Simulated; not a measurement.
# A computed series for Hf: response to strain

The parent structure is Hf in the hcp (Mg type) structure (space group P6_3/mmc, No. 194; a = 3.198 Å, c = 5.049 Å; relaxed with 0.1 eV smearing). Axes: x lies along a and z along c of the hexagonal cell.

Strains are applied to the cell and any free atomic positions relax.

Method: DFT with r2SCAN, PAW potentials and a 500 eV plane-wave cutoff, no SOC.

Candidates:
(a) uniaxial strain ε_zz = −3.00 %
(b) uniaxial strain ε_zz = −0.50 %
(c) uniaxial strain ε_zz = −2.00 %

Notes on the quantities. energy relative to the base: free energy F.

Order them by energy relative to the base, highest first.

(a) uniaxial strain ε_zz = −3.00 % (+13 meV/atom), (c) uniaxial strain ε_zz = −2.00 % (+5.9 meV/atom), (b) uniaxial strain ε_zz = −0.50 % (+0.4 meV/atom)

Whether these cells are dynamically stable was not tested. All final runs are without spin polarisation.
